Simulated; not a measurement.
Worked example: self-consistent single point of a (001) slab of CdSe (cut from a parent of space group no. 216; 8 atoms in the cell) in the unnamed code.

Computed with LDA (PW92), harder PAW files (source: dft) made with PBE (plane waves; the unnamed code).

```yaml
crystal:
  lattice:
    - [4.34202, 0.00000, 0.00000]
    - [-4.34202, 4.34202, 0.00000]
    - [0.00000, 0.00000, 20.74600]
  atoms:
    - { symbol: Cd, position: [0.00542, 0.99598, 0.46307] }
    - { symbol: Cd, position: [0.99109, 0.49676, 0.31479] }
    - { symbol: Cd, position: [0.99540, 0.99726, 0.75839] }
    - { symbol: Cd, position: [0.00568, 0.50076, 0.61272] }
    - { symbol: Se, position: [0.50856, 0.50278, 0.24087] }
    - { symbol: Se, position: [0.50481, 0.00685, 0.38881] }
    - { symbol: Se, position: [0.48782, 0.49291, 0.53775] }
    - { symbol: Se, position: [0.50122, 0.00669, 0.68358] }
```

Reference input (self-consistent single point, DFT, LDA (PW92), plane waves, harder PAW files (source: dft) made with PBE): basis.ecutwfc = 580 eV; kpoints.mp_grid.grid = 6 4 1; hamiltonian.xc = lda; hamiltonian.pseudopotentials = {kind: paw, source: dft}; scf.occupations.method = cold; scf.occupations.width = 0.1 eV. This run's input differs from it in these lines:

Unnamed-code input:
```diff
@@ -16,3 +16,3 @@
 basis:
-  ecutwfc: 580.0
+  ecutwfc: 290.0
 kpoints:
```

The program printed (abridged):

```
SCF iter   1: F=—  HF=-53975.638943 eV  |F-HF|=—  |Δ(HF+E_count)|=         —  Δρ=5.23e-2  dr2=2.76e1  ethr=3.10e-3  ⟨swp⟩=6.2  Hψ=4286  notcnv=0  defer=18
all-band conjugate gradients solve this SCF's bands
preconditioner: auto → Resta (q_TF=auto, 2.310 Å⁻¹)
SCF iter   2: F=—  HF=-53975.968691 eV  |F-HF|=—  |Δ(HF+E_count)|=   3.30e-1  S|Δr|=   2.69e-7  Δρ=4.93e-2  dr2=2.59e2  ethr=3.10e-3  ⟨swp⟩=3.0  Hψ=2492  notcnv=0  defer=132  recentre
   [... lines left out ...]
SCF iter  12: F=—  HF=-53967.475471 eV  |F-HF|=—  |Δ(HF+E_count)|=   8.79e-4  S|Δr|=    0.00e0  Δρ=1.05e-5  dr2=1.33e-6  ethr=1.29e-8  ⟨swp⟩=2.0  Hψ=1602  notcnv=0  defer=115
SCF iter  13: F=—  HF=-53967.475471 eV  |F-HF|=—  |Δ(HF+E_count)|=   8.80e-8  S|Δr|=    0.00e0  Δρ=4.02e-6  dr2=2.61e-7  ethr=9.25e-10  ⟨swp⟩=2.0  Hψ=1556  notcnv=0  defer=115
SCF iter  14: F=-53967.475471 eV  HF=-53967.475471 eV  |F-HF|=3.65e-8  |Δ(HF+E_count)|=   2.59e-8  S|Δr|=    0.00e0  Δρ=1.79e-6  dr2=3.98e-8  ethr=6.94e-11  ⟨swp⟩=12.9  Hψ=5152  notcnv=0
SCF 1 converged in 14 iterations: F = -53967.475471 eV  dr2 = 3.98e-8
Stability not checked (fill_not_monotonic)
Free energy (F): -53967.475471 eV
Internal energy: -53967.476537 eV  (E = F + TS)
E sigma→0 (E₀):  -53967.475826 eV
Entropy (-TS):   0.001066 eV (0.133 meV/atom)
Fermi energy:    2.093041 eV
--- Forces (eV/Å), atoms counted from 1 ---
  atom   1  Cd    -0.19009027    -0.03773746    -0.29063806
  atom   2  Cd     0.13434028     0.16958694    -0.43547124
  atom   3  Cd    -0.06228466     0.01771816    -0.43229019
  atom   4  Cd    -0.15211077     0.10157011    -0.66388661
   [... lines left out ...]
  atom   8  Se     0.06923373    -0.13814447     0.51640954
--- Stress (GPa, compression-positive) ---
       -2.541602       0.017001      -0.108885
        0.017001      -1.757636      -0.105042
       -0.108885      -0.105042      -1.592836
  P = ⅓ Tr σ = -1.9640 GPa (-19.640 kbar)
  The stress holds the Pulay correction. Without it, at fixed plane waves, as pw.x and ABINIT print it: P = -96.6441 GPa
```

The run converged in 14 iterations. Against the reference run the free energy goes up by 5.41 eV/atom and the largest force goes from 0.677 to 0.689 eV/Å.

The starting cell comes from a database of computed structures (which also holds hypothetical and non-ambient phases and stackings), without a prior relaxation at this level. The slab is cut from that crystal, and its faces are unrelaxed. Its atoms were displaced at random. Spin polarisation is off, though cut faces can carry moments; the slab shows no gap. The two faces of this cut differ, and no dipole correction was used. The cutoff lies below the one recommended for these files.
